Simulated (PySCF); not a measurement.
PySCF 2.14.0, MP2 (frozen core)/def2-svp: Ga(Me)3(PH3) (P.[CH3][Ga]([CH3])[CH3]), 17 atoms. The geometry is a generated start, not checked to be a minimum at this level.

```yaml
task: mp2
basis: def2-svp
two_electron_scheme: exact four-centre integrals
frozen_core: true
mf.init_guess: minao (default)
mf.DIIS: CDIIS (default)
mf.diis_space: 8 (default)
mf.conv_tol: 1e-09 (default)
basis functions (reference run): 152
```

On 4 threads, 1 BLAS thread. Build: conda-forge: OpenMP (GNU), OpenBLAS with its own threads, libcint, Libxc. Each setting ran once; only counts and results are compared.

Values of mol.max_memory tried: 8000 MB, 4000 MB, 2000 MB, 1000 MB, 500 MB, 300 MB, 200 MB.

**Question.** How low can the memory setting go, and what changes on the way?

**Answer.** It runs down to 200 MB, the lowest tried, with the same result. At 8000 MB: SCF integrals in memory, transformation in memory. From 500 MB down: direct SCF, transformation through a file.

| mol.max_memory | path | peak memory |
|---|---|---|
| 8000 MB | SCF integrals in memory, transformation in memory | 0.81 GiB |
| 4000 MB | SCF integrals in memory, transformation in memory | 0.81 GiB |
| 2000 MB | SCF integrals in memory, transformation in memory | 0.81 GiB |
| 1000 MB | SCF integrals in memory, transformation in memory | 0.81 GiB |
| 500 MB | direct SCF, transformation through a file | 0.57 GiB |
| 300 MB | direct SCF, transformation through a file | 0.57 GiB |
| 200 MB | direct SCF, transformation through a file | 0.57 GiB |

Peak memory is the kernel's count for the largest process, libraries included and scratch files not. The peak passes the setting at 500 MB, 300 MB, 200 MB: it is no hard cap. MP2's transformation through a file may take 2000 MB even at lower settings.
